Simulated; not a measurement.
## zinc-blende GaP: the defect O on the P site (broken-bond start)

Level of theory: PBE, PAW (plane waves to 420 eV). Cell: 64 sites, 2×2×2 repeats of a cell of 8 atoms; final energies on a 2×2×2 shifted mesh. Sites at the start: the P site; started 0.95 Å off site, one bond broken. Charged cells carry a point-charge image correction with potential alignment at far atoms. Dielectric constants: PBE linear response of the host. Host gap at this level: 1.57 eV. Finite-size and sampling errors can reach tenths of an eV here. PBE underestimates the host's gap, which shifts levels and can delocalise carriers. Spin–orbit coupling is left out. Each state is the lowest found from its start.

Formation energies E_f are given with the Fermi level at the valence-band maximum. Chemical conditions: Ga-rich (Δμ(P) = -0.86 eV, Δμ(O) = -3.04 eV, bounded by beta Ga2O3; only phases computed here count, gases as isolated molecules at 0 K); P-rich (Δμ(P) = 0.00 eV, Δμ(O) = -2.69 eV, bounded by P2O5 (Pnma); only phases computed here count, gases as isolated molecules at 0 K). Reference phases: O: O2 molecule in a box, P: black phosphorus.

Charges with a result: +1, 0, −1. Others weren't obtained, and one of them could lie lower, also by skipping a charge.

```
charge         moment (μB)  largest move off a lattice site (Å)  image correction with alignment (eV)  E_f, Ga-rich (eV)  E_f, P-rich (eV)
------  ------------------  -----------------------------------  ------------------------------------  -----------------  ----------------
+1†     not spin-polarised                                 0.16                                  0.03                  –                 –
0†                     1.0                                 0.20                                  0.00               1.94              2.46
−1      not spin-polarised                                 0.24                                  0.20               3.02              3.54
```

† Not settled in this cell, so no level is given: charge +1: carriers not clearly localised; charge 0: carriers not clearly localised.

No other site or start that was run ended lower by more than 0.1 eV.
